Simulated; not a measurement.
A periodic model of liquid or glassy (it is in mid-quench) Ta$_{28}$B$_{8}$N$_{14}$: The frame is taken from the quench, at a set temperature of 2392 K (mean kinetic temperature of the ramp that ends there 2593 K), run with the CHGNet potential and a short-range wall. N atoms were pushed apart under 1.9 Å during the dynamics, to hinder bonds among them. The volume is set by the preparation, not predicted. It is a model cell: composition and starting density were chosen by hand, and all elements were melted together. Formal charges leave 122 electrons over. Levels lie close to the Fermi energy in this frame, and no moments were tried. The stretch lasted under a few ps.

```yaml
crystal:
  lattice:
    - [8.80686, 0.00000, 0.00000]
    - [0.00000, 8.80686, 0.00000]
    - [0.00000, 0.00000, 8.80686]
  atoms:
    - { symbol: Ta, position: [0.37417, 0.78684, 0.65461] }
    - { symbol: Ta, position: [0.99653, 0.15543, 0.03239] }
    - { symbol: Ta, position: [0.29991, 0.07280, 0.55695] }
    - { symbol: Ta, position: [0.21106, 0.76830, 0.96243] }
    - { symbol: Ta, position: [0.64348, 0.92545, 0.45133] }
    - { symbol: Ta, position: [0.30705, 0.25357, 0.28908] }
    - { symbol: Ta, position: [0.38050, 0.92046, 0.27686] }
    - { symbol: Ta, position: [0.60007, 0.36789, 0.09376] }
    - { symbol: Ta, position: [0.67800, 0.62448, 0.66266] }
    - { symbol: Ta, position: [0.37279, 0.37841, 0.52756] }
    - { symbol: Ta, position: [0.96886, 0.07989, 0.55740] }
    - { symbol: Ta, position: [0.97047, 0.33342, 0.29910] }
    - { symbol: Ta, position: [0.13319, 0.29531, 0.74322] }
    - { symbol: Ta, position: [0.49388, 0.60588, 0.36900] }
    - { symbol: Ta, position: [0.17268, 0.63621, 0.33953] }
    - { symbol: Ta, position: [0.87648, 0.58278, 0.00027] }
    - { symbol: Ta, position: [0.67712, 0.23910, 0.42039] }
    - { symbol: Ta, position: [0.05207, 0.95711, 0.26436] }
    - { symbol: Ta, position: [0.38522, 0.49306, 0.85930] }
    - { symbol: Ta, position: [0.54997, 0.05737, 0.73379] }
    - { symbol: Ta, position: [0.75326, 0.29009, 0.79744] }
    - { symbol: Ta, position: [0.84203, 0.64168, 0.30582] }
    - { symbol: Ta, position: [0.71337, 0.00393, 0.08015] }
    - { symbol: Ta, position: [0.56261, 0.74544, 0.95170] }
    - { symbol: Ta, position: [0.09882, 0.62809, 0.64662] }
    - { symbol: Ta, position: [0.89136, 0.88239, 0.76056] }
    - { symbol: Ta, position: [0.16308, 0.47100, 0.10811] }
    - { symbol: Ta, position: [0.32503, 0.10989, 0.96440] }
    - { symbol: B, position: [0.56954, 0.78532, 0.23203] }
    - { symbol: B, position: [0.97574, 0.79226, 0.47857] }
    - { symbol: B, position: [0.15993, 0.86397, 0.46612] }
    - { symbol: B, position: [0.92370, 0.40834, 0.58402] }
    - { symbol: B, position: [0.07699, 0.51511, 0.87564] }
    - { symbol: B, position: [0.94109, 0.47106, 0.74708] }
    - { symbol: B, position: [0.95428, 0.84141, 0.10906] }
    - { symbol: B, position: [0.38590, 0.68427, 0.13058] }
    - { symbol: N, position: [0.59992, 0.80393, 0.73262] }
    - { symbol: N, position: [0.82949, 0.81172, 0.00882] }
    - { symbol: N, position: [0.56965, 0.18762, 0.95234] }
    - { symbol: N, position: [0.37010, 0.23785, 0.72678] }
    - { symbol: N, position: [0.38141, 0.37904, 0.07332] }
    - { symbol: N, position: [0.73892, 0.08670, 0.60139] }
    - { symbol: N, position: [0.94815, 0.14475, 0.81345] }
    - { symbol: N, position: [0.66999, 0.48430, 0.93076] }
    - { symbol: N, position: [0.37905, 0.95167, 0.82307] }
    - { symbol: N, position: [0.59021, 0.41693, 0.65486] }
    - { symbol: N, position: [0.82410, 0.19412, 0.17930] }
    - { symbol: N, position: [0.46883, 0.10061, 0.40455] }
    - { symbol: N, position: [0.15445, 0.97100, 0.03824] }
    - { symbol: N, position: [0.66790, 0.46972, 0.32764] }
```

Level of theory: PBE, scalar-relativistic without spin-orbit coupling (plane waves to 420 eV, PAW). Sampling: one k-point at (1/4, 1/4, 1/4); Fermi-Dirac width 0.1 eV; no spin polarisation. One k-point is coarse where levels lie close to the Fermi energy, as here: forces can move by some tenths of an eV/Å on a denser mesh.

Question: What static pressure (without the ions' kinetic part) does the frame have on this sampling and cutoff?

Answer: 21.2 kbar

Question: List the forces that the calculation returns.

Answer: 
```csv
atom,Fx,Fy,Fz
Ta1,0.23,-1.60,-1.26
Ta2,1.18,0.90,-1.50
Ta3,-1.58,-0.28,1.10
Ta4,0.48,-0.58,-0.85
Ta5,0.68,-1.81,-0.58
Ta6,0.41,-1.40,-3.94
Ta7,-2.90,0.14,-1.29
Ta8,1.21,-1.66,3.36
Ta9,3.85,-4.43,-2.56
Ta10,0.45,3.18,5.23
Ta11,0.94,1.57,-0.96
Ta12,-0.55,0.29,1.90
Ta13,-0.64,-1.04,0.31
Ta14,0.70,0.00,0.02
Ta15,0.32,1.50,0.92
Ta16,-0.67,0.34,-1.47
Ta17,-0.04,1.80,0.06
Ta18,1.18,2.90,4.29
Ta19,-0.34,-0.41,-0.94
Ta20,1.76,0.74,2.24
Ta21,-0.13,1.17,-1.13
Ta22,-1.14,-0.45,1.06
Ta23,-0.85,0.97,1.45
Ta24,0.10,0.38,1.77
Ta25,0.03,1.00,-0.18
Ta26,-0.55,-0.69,1.11
Ta27,0.63,-1.96,-2.51
Ta28,1.31,2.96,0.64
B29,2.83,0.19,-1.98
B30,-0.95,1.18,0.28
B31,1.35,0.07,2.23
B32,-0.18,-1.47,-2.62
B33,2.07,0.15,-0.43
B34,-1.47,1.00,2.36
B35,-3.74,-3.48,-3.22
B36,-0.43,-0.27,1.32
N37,0.04,4.21,0.03
N38,-1.32,-0.22,-1.91
N39,2.20,-2.10,-0.50
N40,-0.65,-0.48,1.01
N41,-1.93,-0.90,0.26
N42,0.24,0.51,0.70
N43,-0.06,-1.01,-1.76
N44,0.30,2.76,-1.81
N45,-3.61,-3.48,1.19
N46,-1.03,-1.88,-0.87
N47,-1.71,0.84,1.43
N48,1.25,0.36,-0.95
N49,-0.27,2.13,0.01
N50,1.00,-1.63,-1.05
```
(forces in eV/Å)
